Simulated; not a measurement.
Starting structure for Au on the 1x1 (101) surface of tetragonal HfO2 (a metastable polymorph) (cut with top plane O), one in a 2x1 cell, started at the site 'bridge O-O (span 4.0 Å)'.

Host crystal: tetragonal HfO2, with a band gap (PBE, scalar-relativistic without spin-orbit coupling).

```
CELL_PARAMETERS angstrom
      7.20873     0.00000     0.00000
      0.00000     6.37980     0.00000
      0.00000     0.00000    27.00000
ATOMIC_POSITIONS crystal
  O  0.25000 0.49823 0.35994
  O  0.75000 0.49823 0.35994
  O  0.00000 0.06249 0.36635
  O  0.50000 0.06249 0.36635
  Hf 0.00000 0.67743 0.39515
  Hf 0.50000 0.67743 0.39515
  Hf 0.25000 0.20103 0.38953
  Hf 0.75000 0.20103 0.38953
  O  0.25000 0.82681 0.41413
  O  0.75000 0.82681 0.41413
  O  0.00000 0.39012 0.42622
  O  0.50000 0.39012 0.42622
  O  0.25000 0.16626 0.46739
  O  0.75000 0.16626 0.46739
  O  0.00000 0.72762 0.47620
  O  0.50000 0.72762 0.47620
  Hf 0.00000 0.35300 0.50309
  Hf 0.50000 0.35300 0.50309
  Hf 0.25000 0.87026 0.49690
  Hf 0.75000 0.87026 0.49690
  O  0.25000 0.49563 0.52380
  O  0.75000 0.49563 0.52380
  O  0.00000 0.05699 0.53261
  O  0.50000 0.05699 0.53261
  O  0.25000 0.83313 0.57378
  O  0.75000 0.83313 0.57378
  O  0.00000 0.39644 0.58587
  O  0.50000 0.39644 0.58587
  Hf 0.00000 0.02223 0.61047
  Hf 0.50000 0.02223 0.61047
  Hf 0.25000 0.54583 0.60485
  Hf 0.75000 0.54583 0.60485
  O  0.25000 0.16076 0.63365
  O  0.75000 0.16076 0.63365
  O  0.00000 0.72503 0.64006
  O  0.50000 0.72503 0.64006
  Au 0.12500 0.44289 0.71562
```

Level of theory: PBE (plane waves to 420 eV, PAW).

Set-up: 37 atoms, 7.6 Å thick at the start under the adsorbate (thin: gaps and levels are the slab's own); mesh 3x3x1; 0.01 eV smearing; dipole correction on; 16 atoms held, the rest relaxed; no symmetry held; spin-polarised, no spin-orbit, no U, no dispersion correction. Held atoms (counted from 1): 1, 2, 3, 4, 5, 6, 7, 8, 9, 10, 11, 12, 13, 14, 15, 16.

**Question.** Which atoms move most when this structure relaxes, how far, and what energy is gained?

**Answer.** the energy falls by 0.59 eV; the adsorbate broke or entered a bond of the host. The run ends with a moment of 1.0 μB a cell. At the end it is bonded to Hf + O. In PBE it is, or lies within 0.03 eV of, the lowest of the starts that converged. Moves over a fifth of the largest (Å, atoms counted from 1):

```json
[
 {"atom": "Au37", "Δx": "0.00", "Δy": "1.06", "Δz": "-0.43"},
 {"atom": "O35", "Δx": "-0.51", "Δy": "0.24", "Δz": "0.25"},
 {"atom": "O25", "Δx": "-0.24", "Δy": "-0.09", "Δz": "0.09"}
]
```

Path of the relaxation:

```csv
step,E − E_final (eV),largest force component (eV/Å)
1,0.592,0.742
3,0.369,0.278
5,0.225,0.272
7,0.101,0.203
8,0.053,0.257
11,0.006,0.169
13,0.001,0.062
15,0.000,0.015
```
